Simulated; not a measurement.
A run: HfO2 with a change (strain tensor (xx, yy, zz, yz, xz, xy) = (+1.39, −0.90, −2.04, +0.77, −1.04, +1.56) %); the program, r2SCAN, PAW, cutoff 500 eV, no SOC, earlier PAW set.

Input:

Input:
```yaml
crystal:
  lattice:
    - [0.0131531164, 2.5260307008, 2.4971950227]
    - [2.5384249836, 0.0586831345, 2.4516650045]
    - [2.6039376208, 2.5460133199, -0.0068295027]
  atoms:
    - { symbol: Hf, position: [0, 0, 0] }
    - { symbol: O, position: [0.25, 0.25, 0.25] }
    - { symbol: O, position: [0.75, 0.75, 0.75] }
basis: { ecutwfc: 500, ecutrho_ratio: 4, xc_grid: 4, fft_grid_basis: typed }
kpoints: { mp_grid: { grid: [11, 11, 11] } }
hamiltonian:
  xc: r2scan
  dispersion: none
  pseudopotentials: { paw: { folder: ./paw }, kind: paw }
scf: { occupations: { method: fermi_dirac, width: 0.05 }, convergence: { dr2_threshold: 0.0000000003 } }
relax: { f_tol: 0.005, max_steps: 50 }
output: { forces: true, stress: true }
checkpoint: { write: state.ck, write_every: 1000 }
```

Output (explanatory and most iteration lines left out):

```
Relaxation: its limit of steps is 50 (relax.max_steps)
Pseudopotential: Hf, paw, valence charge 26
Pseudopotential: O, paw, valence charge 6
Crystal: 3 atoms, lattice volume = 31.845 Å³
Basis set: ecut = 500 eV, 821 PW (Γ), exchange–correlation on 108×108×108 points (64 copies of the dense FFT grid, shifted against one another)
Bands: 23, of which v1, the nominal top of the filled ones, is band 19 counted from 1 (18 counted from 0)
Symmetry: 2 space group operations
Space group: P-1 (ITA 2), of the structure as read, at distance tolerance 3.2e-5 Å
k-points: 666 of 1331
Functional: x = r2scan, c = r2scan; τ floored in thin density (d = 2e-4 eV/Å³)
SCF iter   1: F=—  HF=-16877.018549 eV  |F-HF|=—  |Δ(HF+E_count)|=         —  Δρ=8.99e-2  dr2=1.87e0  dr2_τ=1.93e-1  ethr=3.10e-3  ⟨swp⟩=5.1  Hψ=58920  notcnv=0
SCF iter   2: F=—  HF=-16876.826056 eV  |F-HF|=—  |Δ(HF+E_count)|=   1.92e-1  Δρ=3.37e-2  dr2=2.32e-1  dr2_τ=4.44e-2  ethr=3.10e-3  ⟨swp⟩=2.7  Hψ=36600  notcnv=0
SCF 1 converged in 9 iterations: F = -16876.857926 eV  dr2 = 1.63e-10
relax step   1: F+E_penalty+E_count = -16876.85792571 eV  Δ(F+E_penalty+E_count) = +0.000e0 eV  max|allowed force component| = 2.875e-1 eV/Å  Δτ_max = 0.0000 Å  (9 SCF iters, accepted)
Crystal: 3 atoms, lattice volume = 31.845 Å³
SCF iter   1: F=—  HF=-16876.862756 eV  |F-HF|=—  |Δ(HF+E_count)|=         —  Δρ=1.89e-3  dr2=9.58e-4  dr2_τ=2.58e-2  ethr=2.33e-6  ⟨swp⟩=2.0  Hψ=57644  notcnv=0
SCF iter   2: F=—  HF=-16876.864164 eV  |F-HF|=—  |Δ(HF+E_count)|=   1.41e-3  Δρ=7.73e-4  dr2=1.04e-4  dr2_τ=1.68e-5  ethr=2.33e-6  ⟨swp⟩=2.0  Hψ=29711  notcnv=0
SCF 2 converged in 8 iterations: F = -16876.864186 eV  dr2 = 9.10e-12
relax step   2: F+E_penalty+E_count = -16876.86418622 eV  Δ(F+E_penalty+E_count) = -6.261e-3 eV  max|allowed force component| = 4.969e-2 eV/Å  Δτ_max = 0.0184 Å  (8 SCF iters, accepted)
Crystal: 3 atoms, lattice volume = 31.845 Å³
SCF iter   1: F=—  HF=-16876.864281 eV  |F-HF|=—  |Δ(HF+E_count)|=         —  Δρ=2.18e-4  dr2=1.26e-5  dr2_τ=3.80e-4  ethr=3.72e-7  ⟨swp⟩=2.2  Hψ=37934  notcnv=0
SCF iter   2: F=—  HF=-16876.864307 eV  |F-HF|=—  |Δ(HF+E_count)|=   2.64e-5  Δρ=9.05e-5  dr2=1.42e-6  dr2_τ=2.27e-7  ethr=3.30e-8  ⟨swp⟩=2.0  Hψ=31481  notcnv=0
SCF 3 converged in 6 iterations: F = -16876.864308 eV  dr2 = 1.70e-10
relax step   3: F+E_penalty+E_count = -16876.86430786 eV  Δ(F+E_penalty+E_count) = -1.216e-4 eV  max|allowed force component| = 2.048e-3 eV/Å  Δτ_max = 0.0022 Å  (6 SCF iters, accepted)
Crystal: 3 atoms, lattice volume = 31.845 Å³
SCF iter   1: F=—  HF=-16876.864308 eV  |F-HF|=—  |Δ(HF+E_count)|=         —  Δρ=9.59e-7  dr2=1.70e-10  dr2_τ=1.29e-11  ethr=1.00e-12  ⟨swp⟩=2.0  Hψ=79075  notcnv=0
SCF iter   2: F=-16876.864308 eV  HF=-16876.864308 eV  |F-HF|=1.46e-11  |Δ(HF+E_count)|=  2.18e-11  Δρ=4.80e-7  dr2=4.25e-11  dr2_τ=1.14e-11  ethr=1.00e-12  ⟨swp⟩=4.2  Hψ=56137  notcnv=0
SCF 4 converged in 2 iterations: F = -16876.864308 eV  dr2 = 4.25e-11
SCF converged after 2 iterations
Free energy (F): -16876.864308 eV
Internal energy: -16876.864308 eV  (E = F + TS)
E sigma→0 (E₀):  -16876.864308 eV
Fermi energy:    17.118056 eV
--- Forces (eV/Å), atoms counted from 1 ---
  atom   1  Hf     0.00000000     0.00000000     0.00000000
  atom   2  O     -0.00204816    -0.00092743     0.00045851
  atom   3  O      0.00204816     0.00092743    -0.00045851
--- Stress (GPa, compression-positive) ---
       -4.866523      -2.455019       1.603504
       -2.455019       6.607678      -1.195608
        1.603503      -1.195607      12.380316
  P = ⅓ Tr σ = 4.7072 GPa (47.072 kbar)
--- Relaxed structure (3 steps of the walk, 3 accepted, 0 SCFs on fresh bases) ---
  atoms:
    - { symbol: Hf, position: [0.0, 0.0, 0.0] }
    - { symbol: O, position: [0.25090457944670397, 0.24421978903547042, 0.2527008344941574] }
    - { symbol: O, position: [0.7490954205532958, 0.7557802109645295, 0.7472991655058427] }
```

With Hf present, leaving out spin-orbit coupling can change the band edges. Stability against distortions was not tested. The cell was made from HfO2 in the fluorite structure (space group Fm-3m, No. 225) by this change: strain tensor (xx, yy, zz, yz, xz, xy) = (+1.39, −0.90, −2.04, +0.77, −1.04, +1.56) %. This is not the structure that HfO2 has at room temperature and ambient pressure.
